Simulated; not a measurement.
A run: C with a change (uniaxial strain ε_zz = −1.50 %); PBE, PAW, 420 eV (scalar-relativistic without spin-orbit coupling).

Input:

Input:
```yaml
crystal:
  lattice:
    - [0, 1.7857882696, 1.7590014456]
    - [1.7857882696, 0, 1.7590014456]
    - [1.7857882696, 1.7857882696, 0]
  atoms:
    - { symbol: C, position: [0, 0, 0] }
    - { symbol: C, position: [0.25, 0.25, 0.25] }
basis: { ecutwfc: 420, ecutrho_ratio: 4, xc_grid: 2, fft_grid_basis: typed }
kpoints: { mp_grid: { grid: [16, 16, 16] } }
hamiltonian:
  xc: pbe
  dispersion: none
  pseudopotentials: { kind: paw }
scf: { occupations: { method: fermi_dirac, width: 0.05 }, convergence: { dr2_threshold: 0.0000000002 } }
relax: { f_tol: 0.005, max_steps: 50 }
output: { forces: true, stress: true }
checkpoint: { write: state.ck, write_every: 1000 }
```

Output (explanatory and most iteration lines left out):

```
Relaxation: its limit of steps is 50 (relax.max_steps)
Pseudopotential: C, paw, valence charge 4
Crystal: 2 atoms, lattice volume = 11.219 Å³
Basis set: ecut = 420 eV, 213 PW (Γ), exchange–correlation on 36×36×36 points (8 copies of the dense FFT grid, shifted against one another)
Bands: 8, of which v1, the nominal top of the filled ones, is band 4 counted from 1 (3 counted from 0)
Symmetry: 16 space group operations
Space group: I41/amd (ITA 141), of the structure as read, at distance tolerance 2.2e-5 Å
k-points: 349 of 4096
Functional: x = pbe(κ = 0.804, μ = 0.2195149727645171), c = pbe(β = 0.06672455060314922)
SCF iter   1: F=—  HF=-501.607097 eV  |F-HF|=—  |Δ(HF+E_count)|=         —  Δρ=1.72e-3  dr2=6.02e-5  ethr=1.77e-3  ⟨swp⟩=4.8  Hψ=18193  notcnv=0
SCF iter   2: F=—  HF=-501.607211 eV  |F-HF|=—  |Δ(HF+E_count)|=   1.14e-4  Δρ=8.87e-4  dr2=1.79e-5  ethr=7.53e-7  ⟨swp⟩=2.0  Hψ=6990  notcnv=0
SCF 1 converged in 6 iterations: F = -501.607271 eV  dr2 = 1.39e-10
relax step   1: F+E_penalty+E_count = -501.60727121 eV  Δ(F+E_penalty+E_count) = +0.000e0 eV  max|allowed force component| = 0.000e0 eV/Å  Δτ_max = 0.0000 Å  (6 SCF iters, accepted)
SCF converged after 6 iterations
Free energy (F): -501.607271 eV
Internal energy: -501.607271 eV  (E = F + TS)
E sigma→0 (E₀):  -501.607271 eV
Fermi energy:    15.534431 eV
--- Forces (eV/Å), atoms counted from 1 ---
  atom   1  C     -0.00000000     0.00000000     0.00000000
  atom   2  C     -0.00000000     0.00000000     0.00000000
--- Stress (GPa, compression-positive) ---
        2.065765       0.000000       0.000000
        0.000000       2.065765       0.000000
        0.000000       0.000000      16.079528
  P = ⅓ Tr σ = 6.7370 GPa (67.370 kbar)
--- Relaxed structure (1 steps of the walk, 1 accepted, 0 SCFs on fresh bases) ---
  atoms:
    - { symbol: C, position: [0.0, 0.0, 0.0] }
    - { symbol: C, position: [0.25, 0.25, 0.25] }
```

Stability against distortions was not tested. The cell was made from C in the diamond structure (space group Fd-3m, No. 227) by this change: uniaxial strain ε_zz = −1.50 %.
